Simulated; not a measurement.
A structure of wurtzite GaN, (10-10) cell, strained to ZnO -3.0% (held in plane at the lattice of ZnO strained by -3 %) off equilibrium:

```
CELL_PARAMETERS angstrom
      3.18110     0.00000     0.00000
      0.00000     5.13499     0.00000
      0.00000     0.00000     5.60989
ATOMIC_POSITIONS crystal
  Ga 0.00000 0.00000 0.00000
  N  0.00000 0.37600 0.00000
  Ga 0.50000 0.50000 0.16667
  N  0.50000 0.87600 0.16667
  Ga 0.50000 0.00000 0.50000
  N  0.50000 0.37600 0.50000
  Ga 0.00000 0.50000 0.66667
  N  0.00000 0.87600 0.66667
```

Computed with PBE (plane waves to 420 eV, PAW). No spin–orbit coupling. Its k-point mesh 10×6×6, Fermi–Dirac width 0.01 eV.

Problem. What forces act on the atoms (eV/Å, in the order given), and what is the pressure?

Solution. 
```tsv
atom	Fx	Fy	Fz
Ga1	0.000	-0.243	-0.131
N2	0.000	0.243	-0.157
Ga3	0.000	-0.243	0.131
N4	0.000	0.243	0.157
Ga5	0.000	-0.243	-0.131
N6	0.000	0.243	-0.157
Ga7	0.000	-0.243	0.131
N8	0.000	0.243	0.157
```

Pressure: 4.92 GPa.
